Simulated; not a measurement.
TeO2 (P4₁2₁2, No. 92), treated with r²SCAN+rVV10 (PAW).

Numerical settings: plane-wave cutoff 560 eV, 8×8×6 k mesh (along the axes of the cell as run), Fermi–Dirac smearing 0.01 eV, scalar-relativistic PAW data made under PBE.

Cell (relaxed at this level):

```
O2Te
1.0
    4.78743     0.00000     0.00000
    0.00000     4.78743     0.00000
    0.00000     0.00000     7.62875
Te O
4 8
Direct
  0.52379   0.47621   0.75000
  0.97621   0.97621   0.50000
  0.47621   0.52379   0.25000
  0.02379   0.02379   0.00000
  0.25896   0.13700   0.81415
  0.36300   0.75896   0.06415
  0.74104   0.86300   0.31415
  0.63700   0.24104   0.56415
  0.75896   0.36300   0.93585
  0.86300   0.74104   0.68585
  0.24104   0.63700   0.43585
  0.13700   0.25896   0.18585
```

**Question.** Predict the band gap and Γ–Γ gap.

**Answer.** 
* **band gap**: 3.43 eV (on the SCF k mesh)
* **Γ–Γ gap**: 4.02 eV

Spin–orbit coupling is not included.

The computed numbers hold no vibrational or temperature effects.
